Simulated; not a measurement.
# LaAlO3: response to strain

Consider LaAlO3 in the cubic perovskite structure (space group Pm-3m, No. 221; a = 3.812 Å). Axes: x, y, z lie along the cube axes.

Strains are applied to the cell and any free atomic positions relax; under biaxial strain the out-of-plane vector relaxes too.

Method: plane-wave PAW DFT at the PBE level (unnamed code 420 eV), scalar-relativistic without spin-orbit coupling, earlier PAW set.

Notes on the quantities. pressure: mean of the normal stresses, compression positive.

| variant | gap character | pressure | shortest interatomic distance |
|---|---|---|---|
| base | indirect, R → Γ | 0.00 GPa | 1.906 Å |
| biaxial strain −3.45 %, plane normal [001], relaxed out of plane | indirect, M → Γ | 9.84 GPa | 1.840 Å |
| biaxial strain +1.87 %, plane normal [110], relaxed out of plane | indirect, T → Γ | -4.87 GPa | 1.915 Å |
| biaxial strain −4.74 %, plane normal [111], relaxed out of plane | direct at Γ | 17.15 GPa | 1.863 Å |
| isotropic strain +3.51 % | indirect, R → Γ | -15.94 GPa | 1.973 Å |
| isotropic strain +5.51 % | indirect, R → Γ | -21.93 GPa | 2.011 Å |
| uniaxial strain ε_zz = +3.76 % | indirect, A → Γ | [?] | 1.906 Å |

Question: Fill in the withheld entries from the trend.

Answer: 
- uniaxial strain ε_zz = +3.76 %, pressure: -6.28 GPa

No phonon test of stability was made. Many cubic perovskites are stable only at high temperature; tilts and polar distortions were not tested. k-point labels follow each cell's own Brillouin zone.
